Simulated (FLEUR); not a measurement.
FLEUR run on Cs (Im-3m, 1 atom in the cell): self-consistent single point.

Computed with PBEsol, all-electron FLAPW (FLEUR), scalar-relativistic valence.

```
Cs
1.0
   -3.03475     3.03475     3.03475
    3.03475    -3.03475     3.03475
    3.03475     3.03475    -3.03475
Cs
1
Cartesian
  0.00000   0.00000   0.00000
```

Reference input (self-consistent single point, DFT, PBEsol, all-electron FLAPW (FLEUR), scalar-relativistic valence): Kmax = 3.8 1/bohr; GmaxXC = 15.2 1/bohr; xcFunctional = PBEs; jspins = 1; l_soc = F; mode = hist; fermiSmearingEnergy = 0.00367493 Htr; mesh (inpgen div1-3) = 4 4 4; inpgen gamma flag = true; Gmax = 15.2 1/bohr; numbands = 0; maxIterBroyd = 40. This run's input differs from it in these lines:

```diff
@@ -14,3 +14,3 @@
 &exco xctyp='PBEs' /
-&kpt div1=4 div2=4 div3=4 gamma=t /
+&kpt div1=14 div2=14 div3=14 gamma=t bz_integration='tetra' /
 &end /
@@ -34,3 +34,3 @@
    <cell>
-      <bzIntegration valenceElectrons="9.0" mode="hist" fermiSmearingEnergy="0.00367493">
+      <bzIntegration valenceElectrons="9.0" mode="tetra" fermiSmearingEnergy="0.0001">
          <kPointListSelection listName="default-1"/>
```

Output, abridged:

```
 Iteration:     1   Distance:       1.68521144 me/bohr^3
 Iteration:     2   Distance:       1.58718225 me/bohr^3
 Iteration:     3   Distance:       0.38641200 me/bohr^3
 Iteration:     4   Distance:       0.20699252 me/bohr^3
 Iteration:     5   Distance:       0.07731702 me/bohr^3
   [... 3 lines left out ...]
 Iteration:     9   Distance:       0.00017025 me/bohr^3
 Iteration:    10   Distance:       0.00014379 me/bohr^3
 Iteration:    11   Distance:       0.00001280 me/bohr^3
 Iteration:    12   Distance:       0.00000704 me/bohr^3
 Run finished successfully
 Stop message:
   Structural relaxation: Done

[file out, last iteration]
             iter=     13
[...]
          total density-effective poten   -1.3079404358E+04
          total charge density-energy d   -1.8954354769E+02
 Updated energy parameters for spin:           1
[...]
 fermi energy and band-weighting factors:

[...]
FERMIE:
          first approx. to ef    (T=0)  :   0.082244 htr   (energy of the highest occ. eigenvalue)
          number of occ. states  (T=0)  :        468
          first approx. to seigv (T=0)  :  -3.375761 htr
          sum of weights of occ. states :   4.504738
          sum of semicore charge        :   0.000000 e
Tetrahedron method:
   fermi energy =   0.08209 dtot    9.00000 nelec    9.00000
   [... lines left out ...]
 Direct bandgap for spin            1 :    3.8311106451916793E-002  Htr
   [... lines left out ...]
 ---->    (input%tkb*entropy) TS=              0.0000000000 htr
 ---->    free energy=                     -7787.1668502914 htr
      extrapolation for T->0
 ---->    total electron energy=           -7787.1668502914 htr
 ***** TOTAL FORCES ON ATOMS *****
 TOTAL FORCE FOR ATOM TYPE=  1  X=  0.000   Y=  0.000   Z=  0.000
                       FX_TOT= 0.000000 FY_TOT= 0.000000 FZ_TOT= 0.000000
 Structural relaxation: Done
```

The run converged in 12 iterations. FLEUR gives forces in its relaxation mode, with a further iteration, so its stop message speaks of a relaxation. Against the reference run the free energy rises by 9.0 meV/atom. This isn't the effect of the mesh alone: the reference's free energy includes the entropy term of its Fermi smearing, which is zero here, and the internal energy without that term falls.

The starting cell has typed, rounded lattice constants, without a prior relaxation at this level. Its lattice was rescaled by up to half a per cent. Values depend on the basis (sphere radii, cutoffs, local orbitals), which need not be converged. The log's line on a gap gives a spacing of levels on this mesh, which the program prints for metals too.

Cost on one core of a shared machine: roughly 2 min.
